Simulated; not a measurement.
Take TlBr in the CsCl type structure (space group Pm-3m, No. 221; a = 4.053 Å) as the base. Axes: x, y, z lie along the cube axes.

The values are results of PBE, scalar-relativistic without spin-orbit coupling, not measurements.

Base values:

- Pressure = -0.1 kbar
- Electron mass = 0.18 mₑ along k, 0.24 mₑ across (at X)
- Band gap = 1.99 eV

Modification: tensile biaxial strain of 0.83 % in the plane normal to [111], as in epitaxy on a mismatched substrate; the out-of-plane cell vector and the atoms relax.

Q: What does the calculation give for the pressure, electron mass, energy relative to the base and band gap after the change?

A: The pressure (mean of the normal stresses, compression positive) decreases by 1.2 kbar to -1.3 kbar; the electron mass remains 0.18 mₑ along k, 0.24 mₑ across (at X); the energy goes up by 0.3 meV/atom; the band gap grows by 0.013 eV to 2.01 eV.

Spin-orbit coupling, missing from the scalar runs, can matter with Tl. Masses are band curvatures over ±0.01 Å⁻¹ around the edge. Along k means along the line from Γ to the band edge. No phonon test of stability was made.
